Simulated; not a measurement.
For antifluorite Li₂Te, LDA (PAW) gives:

```
Property                               Result
-----------------------------  --------------
lattice constant a                    6.344 Å
bulk modulus                         29.7 GPa
cohesive energy                  3.37 eV/atom
band gap at the measured cell         2.38 eV
formation enthalpy             -1.070 eV/atom
```

Task: What does HSE06 (plane waves, PAW) give for the same quantities?

Result: 
- lattice constant a: 6.480 Å (increases by 2.1 %)
- bulk modulus: 27.3 GPa (falls by 8.1 %)
- cohesive energy: 2.94 eV/atom (drops by 0.43 eV/atom)
- band gap at the measured cell: 3.20 eV (increases by 0.82 eV)
- formation enthalpy: -1.175 eV/atom (moves by -0.105 eV/atom)

For comparison: lattice constant a 6.517 Å (measured, temperature not stated, no zero-point or thermal correction; as tabulated in Syrotyuk et al. (2015), arXiv:1510.06546); formation enthalpy -1.229 eV/atom (measured, 298 K, copied from a table, unchecked, not corrected to a static lattice; as tabulated in Wang et al. (2021), doi:10.1038/s41598-021-94550-5).

Changes are worked out from the printed values.

Unless a cell is named, each level is at its own relaxed cell (LDA 21.28, HSE06 22.68 Å³/atom).

Levels without +SOC leave out spin–orbit coupling, which shifts energies and cells of such heavy elements.

Levels without +SOC have no spin–orbit coupling; where heavier elements are present it shifts gaps, mostly down, and can invert bands. Density-functional gaps are differences of (generalised) Kohn–Sham levels.

The program's density-functional and Hartree–Fock values are scalar-relativistic unless marked +SOC, with PAW data made under PBE.
